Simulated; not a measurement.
## GaCuSe2 under a change: tensor shear ε_xz = +1.20 %

Base system: GaCuSe2 in the chalcopyrite structure (space group I-42d, No. 122; a = 5.672 Å, c = 11.263 Å). Axes: x, y, z lie along a, b, c of the conventional cell.

Now apply this change: tensor shear ε_xz = +1.20 % (engineering shear γ = 0.0240); the atoms relax in the strained cell.

Calculations: PBE (PAW, no spin-orbit coupling). k-mesh 8×8×8 (Γ-centred); smearing 0.05 eV (Fermi–Dirac).

```csv
quantity,base,changed,shift
volume per atom,22.64 Å³,22.64 Å³,0.00 Å³
space group,I-42d (No. 122),C2 (No. 5),–
energy relative to the base (free energy F),0 meV/atom,+1.6 meV/atom,+1.6 meV/atom
"pressure (mean of the normal stresses, compression positive)",0.0 GPa,0.0 GPa,0.0 GPa
band gap,zero,zero,–
"stress (xx, yy, zz, yz, xz, xy; compression positive) (rough)",–,"(0.0, 0.0, 0.0, 0.0, -0.9, 0.0) GPa",–
```

Without a gap, meshes like the base's 8×8×8 leave anisotropic stresses uncertain by several tenths of a GPa, and small strain energies with them. Stability against distortions was not tested. The final runs are not spin-polarised. Gaps under 0.05 eV, about the width of the smearing, are given as zero. A zero or small gap of GaCuSe2 can be the functional's error rather than a property of the material.
